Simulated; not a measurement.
TlBr (Pm-3m): electron mass 0.318 mₑ, hole mass 0.425 mₑ, dielectric constants ε∞ = 5.47 and ε₀ = 53.3, effective LO phonon energy 13.5 meV (band masses from PBE+D3BJ with spin-orbit coupling, rigid bands run with cell and atoms relaxed with PBE+d3bj; dielectric constants and zone-centre modes from the program with r2SCAN+D4 on its own relaxed cell).

Task: Estimate a shallow donor's binding energy, its radius and the Mott density in the hydrogenic model.

Result: E_d = 13.606 eV × m/ε₀² = 1.52 meV and a = 0.0529 nm × ε₀/m = 8.87 nm; n^(1/3) a = 0.26 gives 2.5e16 cm⁻³. The orbit spans many cells, so the model is sensible.

Task: Bracket the exciton binding energy.

Result: The reduced mass is 0.182 mₑ, which gives 0.871 meV with ε₀ and 82.7 meV with ε∞. The phonon energy lies between the two, so neither limit holds, and the model's value lies between them.

Isotropic masses (harmonic means over directions) and a parabolic band; the masses carry the functional's gap error.
